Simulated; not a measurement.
Start of a relaxation of rutile TiO2 (0 0 1) on zinc-blende CdTe (0 0 1) (film strained to the substrate, started from cuts of the bulks and a machine-learned relaxation; slabs Cd4Te4 and Ti8O16, which can lie off the formulas), prepared with a machine-learned potential:

```yaml
crystal:
  lattice:
    - [4.68105, 0.00000, -0.04275]
    - [0.00000, 4.68105, -0.03997]
    - [-0.24890, 1.71726, 26.70131]
  atoms:
    - { symbol: Cd, position: [0.00421, 0.87671, 0.22998] }
    - { symbol: Cd, position: [0.46580, 0.30644, 0.10584] }
    - { symbol: Cd, position: [0.09834, 0.78861, 0.48213] }
    - { symbol: Cd, position: [0.49806, 0.34561, 0.35669] }
    - { symbol: Te, position: [0.96736, 0.39411, 0.17161] }
    - { symbol: Te, position: [0.32962, 0.82002, 0.05406] }
    - { symbol: Te, position: [0.02513, 0.30210, 0.42596] }
    - { symbol: Te, position: [0.50279, 0.86384, 0.29711] }
    - { symbol: Ti, position: [0.26225, 0.85253, 0.61218] }
    - { symbol: Ti, position: [0.73959, 0.34663, 0.57704] }
    - { symbol: O, position: [0.53426, 0.53353, 0.62045] }
    - { symbol: O, position: [0.01891, 0.63677, 0.56193] }
    - { symbol: O, position: [0.44979, 0.06315, 0.56277] }
    - { symbol: O, position: [0.94707, 0.12362, 0.62039] }
    - { symbol: Ti, position: [0.24106, 0.77990, 0.72656] }
    - { symbol: Ti, position: [0.74916, 0.30551, 0.68534] }
    - { symbol: O, position: [0.54890, 0.48860, 0.73197] }
    - { symbol: O, position: [0.04220, 0.60475, 0.67530] }
    - { symbol: O, position: [0.44037, 0.00344, 0.67324] }
    - { symbol: O, position: [0.95141, 0.08613, 0.73194] }
    - { symbol: Ti, position: [0.26201, 0.75875, 0.83747] }
    - { symbol: Ti, position: [0.75370, 0.26410, 0.79722] }
    - { symbol: O, position: [0.56329, 0.45696, 0.84429] }
    - { symbol: O, position: [0.06099, 0.57455, 0.78654] }
    - { symbol: O, position: [0.45608, 0.97033, 0.78700] }
    - { symbol: O, position: [0.96597, 0.05310, 0.84367] }
    - { symbol: Ti, position: [0.27279, 0.73392, 0.94603] }
    - { symbol: Ti, position: [0.76614, 0.24415, 0.91317] }
    - { symbol: O, position: [0.56147, 0.43902, 0.95602] }
    - { symbol: O, position: [0.06828, 0.54080, 0.89979] }
    - { symbol: O, position: [0.46943, 0.94426, 0.89908] }
    - { symbol: O, position: [0.98357, 0.01139, 0.95523] }
```

The numbers are results of PBE (plane waves to 420 eV, PAW), not measurements. Scalar-relativistic, without spin–orbit coupling; the runs are not spin-polarised. Its k-point mesh 5×5×1, Fermi–Dirac width 0.05 eV.

Held fixed: cell quantities a, b, gamma; free forces relaxed under 0.04 eV/Å.

Question: What does it relax into, and how much energy is released?

Answer: The energy falls by 0.896 eV, and the end has space group P1.

```yaml
crystal:
  lattice:
    - [4.67508, -0.00105, -0.24012]
    - [0.00091, 4.68121, -0.01002]
    - [-1.37263, 1.89012, 26.93564]
  atoms:
    - { symbol: Cd, position: [0.97451, 0.61402, 0.22881] }
    - { symbol: Cd, position: [0.47410, 0.16527, 0.10395] }
    - { symbol: Cd, position: [0.02216, 0.51064, 0.46964] }
    - { symbol: Cd, position: [0.59728, 0.06690, 0.35203] }
    - { symbol: Te, position: [0.98729, 0.13705, 0.17048] }
    - { symbol: Te, position: [0.28275, 0.68320, 0.05285] }
    - { symbol: Te, position: [0.12304, 0.03463, 0.41771] }
    - { symbol: Te, position: [0.51963, 0.58938, 0.29374] }
    - { symbol: Ti, position: [0.21255, 0.95557, 0.62886] }
    - { symbol: Ti, position: [0.59477, 0.38575, 0.57593] }
    - { symbol: O, position: [0.47490, 0.63087, 0.62204] }
    - { symbol: O, position: [0.70412, 0.54058, 0.52017] }
    - { symbol: O, position: [0.30377, 0.12557, 0.56759] }
    - { symbol: O, position: [0.87273, 0.21986, 0.62301] }
    - { symbol: Ti, position: [0.23698, 0.87823, 0.73869] }
    - { symbol: Ti, position: [0.73368, 0.42561, 0.68530] }
    - { symbol: O, position: [0.54942, 0.58764, 0.73382] }
    - { symbol: O, position: [0.02062, 0.71578, 0.67860] }
    - { symbol: O, position: [0.41285, 0.11281, 0.67911] }
    - { symbol: O, position: [0.94302, 0.19252, 0.73378] }
    - { symbol: Ti, position: [0.32148, 0.85275, 0.84712] }
    - { symbol: Ti, position: [0.77866, 0.36205, 0.79770] }
    - { symbol: O, position: [0.60686, 0.54343, 0.84385] }
    - { symbol: O, position: [0.08055, 0.67097, 0.78975] }
    - { symbol: O, position: [0.47051, 0.06029, 0.78970] }
    - { symbol: O, position: [0.00828, 0.14531, 0.84529] }
    - { symbol: Ti, position: [0.37366, 0.77105, 0.95303] }
    - { symbol: Ti, position: [0.86090, 0.30323, 0.91331] }
    - { symbol: O, position: [0.66850, 0.50657, 0.95526] }
    - { symbol: O, position: [0.14570, 0.62202, 0.90049] }
    - { symbol: O, position: [0.54363, 0.00947, 0.90155] }
    - { symbol: O, position: [0.10109, 0.09434, 0.95482] }
```
